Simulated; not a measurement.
For 1T (CdI2-type) MgBr2, LDA (plane waves, PAW) gives:

lattice constant a: 3.764 Å
c axis length: 6.110 Å

Question: What does r²SCAN+rVV10 (PAW) give for the same quantities?

Answer: 
- lattice constant a: 3.828 Å (increases by 1.7 %)
- lattice parameter c: 6.261 Å (goes up by 2.5 %)

Changes are worked out from the printed values.

Unless a cell is named, each level is at its own relaxed cell (LDA 24.99, r²SCAN+rVV10 26.48 Å³/atom).

Caveats: the cell comes from a level without a dispersion term, which matters for the spacing of layers, chains or molecules (LDA). The program's density-functional and Hartree–Fock values are scalar-relativistic unless marked +SOC, with PAW data made under PBE.
